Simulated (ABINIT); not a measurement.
**A series of runs on CdSe (P6_3mc, 8 atoms in the cell)**

```
CdSe
1.0
    4.40460     0.00000     0.00000
   -2.20230     3.81449     0.00000
    0.00000     0.00000    14.41952
Cd Se
4 4
Direct
  0.00000   0.00000   0.00000
  0.00000   0.00000   0.50000
  0.66667   0.33333   0.75018
  0.33333   0.66667   0.25018
  0.00000   0.00000   0.81216
  0.00000   0.00000   0.31216
  0.66667   0.33333   0.56329
  0.33333   0.66667   0.06329
```

Base run A: PBE, PAW (JTH v2.0 PBE PAW) run with ABINIT, self-consistent single point.

Its settings: pseudos = [Cd.GGA_PBE-JTH.xml, Se.GGA_PBE-JTH.xml]; ecut = 544 eV; pawecutdg = 1088 eV; pawxcdev = 0; ixc = 11; occopt = 6; tsmear = 0.00499791 Ha; ngkpt = 4 4 1; nshiftk = 1; shiftk = 0.5 0.5 0.5; potentials = JTH v2.0 PBE PAW; nband = 46; kptopt = 1; nstep = 60; tolvrs = 1e-11.

The starting cell was generated: these elements placed on a structure prototype, without a prior relaxation; it need not be a known phase or ordering of this composition. Its lattice was rescaled by a random factor within 2.5 % of one. The shifted mesh does not hold Γ, so a gap read on it misses any band edge there.

ΔF is the free energy per atom less that of run A. 

```tsv
run	change	ΔF (meV/atom)	pressure (GPa)	largest force (eV/Å)	gap on the mesh (eV)	TS (meV/atom)
A	base	0.00	-0.84	0.086	2.209	-0.4
B	occopt: 6 → 7; tsmear: 0.00499791 Ha → 0.0110248 Ha	-0.26	-0.84	0.086	2.209	0.0
C	occopt: 6 → 3; tsmear: 0.00499791 Ha → 0.0110248 Ha	-2.5	-0.77	0.085	2.210	12.7
D	occopt: 6 → 1; tsmear: 0.00499791 Ha → default; nband: 46 → 38	-0.26	-0.84	0.086	2.209	0.0
```

Run C against A: The free energy falls by 2.5 meV/atom, the pressure moves little (-0.84 to -0.77 GPa), the largest force hardly changes (0.086 to 0.085 eV/Å) and the gap on the mesh moves little (2.209 to 2.210 eV).

Run D against A: The free energy hardly moves (within 1 meV/atom), the pressure stays at -0.84 GPa, the largest force stays at 0.086 eV/Å and the gap on the mesh stays at 2.209 eV.
